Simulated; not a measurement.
Results of B3LYP (VWN-RPA form) (PAW) for L1₂ (Cu3Au-type) Pt₃Co.

Run with plane-wave cutoff 460 eV, 8×8×8 k mesh, Fermi–Dirac smearing 0.05 eV, spin-polarised with parallel moments, scalar-relativistic PAW data made under PBE.

Response to compression and expansion:

```csv
V (Å³/atom),P (GPa),moment (μB per cell of 4 atoms)
14.582,11.79,3.06
15.105,3.43,3.09
15.350,0.13,3.08
15.733,-4.31,3.15
16.117,-7.54,3.45
```

The program is an electronic-structure code.
